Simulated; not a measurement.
# SnS2, response to strain

The reference is SnS$_{2}$ in the CdI2 type structure (space group P-3m1, No. 164; a = 3.6609 Å, c = 5.9642 Å; layered, stacked along the Cartesian z axis). Axes: x lies along a and z along c of the hexagonal cell.

Strains are applied to the cell and any free atomic positions relax; under biaxial strain the out-of-plane vector relaxes too; under stress the whole cell relaxes.

Calculations: r2SCAN+rVV10, PAW, 500 eV (without spin-orbit coupling).

```csv
variant,gap character,band gap,volume per atom
base,"indirect, Γ → L–M (33 % along)",1.76 eV,23.07 Å³
"biaxial strain −4.10 %, plane normal [001], relaxed out of plane","indirect, k = (0, 0.100, 0.167) in the run's primitive reciprocal basis → L–M (17 % along)",1.68 eV,21.85 Å³
"biaxial strain −3.86 %, plane normal [001], relaxed out of plane","indirect, k = (0, 0.100, 0.167) in the run's primitive reciprocal basis → L–M (17 % along)",?,?
"biaxial strain −3.59 %, plane normal [001], relaxed out of plane","indirect, k = (0, 0.100, 0.167) in the run's primitive reciprocal basis → L–M (17 % along)",1.71 eV,22.01 Å³
"biaxial strain +2.30 %, plane normal [001], relaxed out of plane",–,1.49 eV,23.67 Å³
isotropic strain −2.12 %,"indirect, K–Γ (73 % along) → L–M (33 % along)",1.78 eV,21.64 Å³
uniaxial strain ε_xx = −0.84 %,"indirect, k = (0.100, 0.100, 0) in the run's primitive reciprocal basis → k = (-1/2, 0, 1/3) in the run's primitive reciprocal basis",1.76 eV,22.88 Å³
uniaxial strain ε_zz = +3.14 %,"indirect, k = (0, 0.200, -0.167) in the run's primitive reciprocal basis → L–M (33 % along)",1.87 eV,23.80 Å³
"uniaxial stress, 8 GPa tension along x","indirect, Γ → k = (0, -1/2, 0.167) in the run's primitive reciprocal basis",0.80 eV,23.86 Å³
"uniaxial stress, 2 GPa tension along x","indirect, Γ–C (20 % along) → k = (0, -1/2, 1/3) in the run's primitive reciprocal basis",1.58 eV,23.25 Å³
```

Problem. Some entries are withheld; estimate them.

Solution. 
- biaxial strain −3.86 %, plane normal [001], relaxed out of plane, band gap: 1.69 eV
- biaxial strain −3.86 %, plane normal [001], relaxed out of plane, volume per atom: 21.93 Å³

Beyond what the load breaks, stability against distortions was not tested. k-point labels follow each cell's own Brillouin zone.
